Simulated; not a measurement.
(CdS)5/(KF)7 rock salt (001) superlattice on KF (CdS held in this type, which need not be the stable form)

A (001) superlattice of 5 layers of CdS and 7 of KF (both in the rock salt type), in-plane lattice that of KF; the cell holds Cd5S5K7F7 (CdS held in this type, which need not be the stable form). Offsets are the edge of KF less that of CdS.

Levels used, each named beside its values: PBE (plane waves to 420 eV, PAW); r2SCAN (plane waves to 500 eV, PAW); HSE06 (plane waves to 420 eV, PAW). Geometries and values that name no level are of the first. No spin–orbit coupling; PBE gaps are too small against experiment. Its k-point mesh 8×8×1, Fermi–Dirac width 0.01 eV. HSE06 ran on meshes of its own (5×5×4); its edges and gaps are taken over the mesh and over extra points off it, mostly where PBE has its edges.

* **period**: 33.44 Å
* **in-plane lattice vector**: 3.833 Å
* **strain of bulk CdS held on this lattice, in plane and along the normal**: -1.37 %, then +1.18 %
* **PBE gap of the superlattice over the mesh and listed points off it**: 0.10 eV
* **r2SCAN gap of the superlattice over the mesh and listed points off it**: 0.56 eV
* **valence offset, KF less CdS (PBE)**: -2.64 eV
* **valence offset, KF less CdS (HSE06 edges on the PBE line-up)**: -3.61 eV

```
CELL_PARAMETERS angstrom
      3.83252     0.00000     0.00000
      0.00000     3.83252     0.00000
      0.00000     0.00000    33.44334
ATOMIC_POSITIONS crystal
  Cd 0.00000 0.00000 0.00435
  S  0.50000 0.50000 0.00392
  Cd 0.50000 0.50000 0.08579
  S  0.00000 0.00000 0.08635
  Cd 0.00000 0.00000 0.16938
  S  0.50000 0.50000 0.16938
  Cd 0.50000 0.50000 0.25297
  S  0.00000 0.00000 0.25241
  Cd 0.00000 0.00000 0.33441
  S  0.50000 0.50000 0.33484
  K  0.50000 0.50000 0.42740
  F  0.00000 0.00000 0.42457
  K  0.00000 0.00000 0.50701
  F  0.50000 0.50000 0.50773
  K  0.50000 0.50000 0.58840
  F  0.00000 0.00000 0.58822
  K  0.00000 0.00000 0.66938
  F  0.50000 0.50000 0.66938
  K  0.50000 0.50000 0.75036
  F  0.00000 0.00000 0.75054
  K  0.00000 0.00000 0.83175
  F  0.50000 0.50000 0.83103
  K  0.50000 0.50000 0.91136
  F  0.00000 0.00000 0.91419
```
